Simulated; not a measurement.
**Hypothetical rock salt PdGe: 6 layers**

Start from PdGe in the rock salt structure (space group Fm-3m, No. 225; a = 5.166 Å; a hypothetical phase, not in the database extracts checked). Axes: x, y, z lie along the cube axes.

Now apply this change: a free-standing slab of 6 layers (12 atoms, 2 a layer) is cut normal to the z axis, with 15 Å of vacuum and the in-plane cell held at bulk.

All numbers come from r2SCAN, without spin-orbit coupling. k-mesh 13×13×1 (Γ-centred); smearing 0.05 eV (Fermi–Dirac), for the changed cell.

```json
[
 {"quantity": "layer's space group (with vacuum)", "base": "–", "changed": "P4/nmm (No. 129)", "shift": "–"},
 {"quantity": "shortest interatomic distance", "base": "2.583 Å", "changed": "2.403 Å", "shift": "-0.180 Å"},
 {"quantity": "band gap", "base": "zero", "changed": "zero", "shift": "–"},
 {"quantity": "change of the spacing d12 from its bulk value of 2.583 Å", "base": "–", "changed": "-2.8 %", "shift": "–"},
 {"quantity": "change of the spacing d23 from its bulk value of 2.583 Å", "base": "–", "changed": "-4.2 %", "shift": "–"}
]
```

Cost of the whole job for the changed cell (relaxation, final SCF and bands): roughly 17 core-minutes.

The slab does not stay close to rock salt: Ge and Pd within a layer move to different heights (atoms move by up to 0.53 Å), and it ends lower in energy per atom than the bulk rock salt cell. The spacings d12 and d23 are therefore taken between the mean heights of the layers. Whether these cells are dynamically stable was not tested. All final runs are without spin polarisation.
